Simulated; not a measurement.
Worked example: self-consistent single point of Sr (Fm-3m, 1 atom in the cell) in the unnamed code.

Computed with PBEsol, PAW files made with PBE (plane waves; the unnamed code).

```xyz
1
Lattice="0.0000 3.0336 3.0336 3.0336 0.0000 3.0336 3.0336 3.0336 0.0000" Properties=species:S:1:pos:R:3 pbc="T T T"
Sr     0.0000     0.0000     0.0000
```

Reference input (self-consistent single point, DFT, PBE, plane waves, PAW files): kpoints.mp_grid.grid = 8 8 8; hamiltonian.xc = pbe; hamiltonian.pseudopotentials = {kind: paw} (the program's default PAW files); scf.occupations.method = fermi_dirac; scf.occupations.width = 0.1 eV. This run's input differs from it in these lines:

Unnamed-code input:
```diff
@@ -10,3 +10,3 @@
 hamiltonian:
-  xc: pbe
+  xc: pbesol
   pseudopotentials: { paw: { folder: ./paw }, kind: paw }
```

The program printed (abridged):

```
SCF iter   1: F=—  HF=-3492.241002 eV  |F-HF|=—  |Δ(HF+E_count)|=         —  Δρ=4.58e-3  dr2=1.62e-2  ethr=3.10e-3  ⟨swp⟩=7.4  Hψ=2367  notcnv=0
all-band conjugate gradients solve this SCF's bands
preconditioner: auto → none
SCF iter   2: F=—  HF=-3492.243732 eV  |F-HF|=—  |Δ(HF+E_count)|=   2.73e-3  Δρ=3.10e-3  dr2=8.59e-3  ethr=1.62e-4  ⟨swp⟩=1.1  Hψ=498  notcnv=0
SCF iter   3: F=—  HF=-3492.244775 eV  |F-HF|=—  |Δ(HF+E_count)|=   1.04e-3  Δρ=5.28e-4  dr2=3.77e-4  ethr=8.59e-5  ⟨swp⟩=1.0  Hψ=261  notcnv=0
SCF iter   4: F=—  HF=-3492.244738 eV  |F-HF|=—  |Δ(HF+E_count)|=   3.69e-5  Δρ=1.77e-4  dr2=1.64e-5  ethr=3.77e-6  ⟨swp⟩=2.4  Hψ=399  notcnv=0
SCF iter   5: F=—  HF=-3492.244731 eV  |F-HF|=—  |Δ(HF+E_count)|=   7.08e-6  Δρ=2.17e-5  dr2=2.23e-7  ethr=1.64e-7  ⟨swp⟩=2.0  Hψ=400  notcnv=0
SCF iter   6: F=-3492.244731 eV  HF=-3492.244731 eV  |F-HF|=1.91e-9  |Δ(HF+E_count)|=   6.96e-8  Δρ=3.40e-6  dr2=4.56e-9  ethr=1.00e-9  ⟨swp⟩=7.6  Hψ=1644  notcnv=0
SCF 1 converged in 6 iterations: F = -3492.244731 eV  dr2 = 4.56e-9
Free energy (F): -3492.244731 eV
Internal energy: -3492.204841 eV  (E = F + TS)
E sigma→0 (E₀):  -3492.224786 eV
Entropy (-TS):   -0.039890 eV (-39.890 meV/atom)
Fermi energy:    4.866769 eV
--- Forces (eV/Å), atoms counted from 1 ---
  atom   1  Sr    -0.00000000    -0.00000000     0.00000000
--- Stress (GPa, compression-positive) ---
       -0.752997      -0.000000      -0.000000
       -0.000000      -0.752997      -0.000000
        0.000000       0.000000      -0.752997
  P = ⅓ Tr σ = -0.7530 GPa (-7.530 kbar)
  The stress holds the Pulay correction. Without it, at fixed plane waves, as pw.x and ABINIT print it: P = -0.7549 GPa
```

The run converged in 6 iterations. Against the reference run the pressure goes from -0.17 to -0.75 GPa.

The starting cell comes from a database of computed structures (which also holds hypothetical and non-ambient phases and stackings), without a prior relaxation at this level. The unnamed code's pressure includes its estimate of the finite-basis (Pulay) stress.
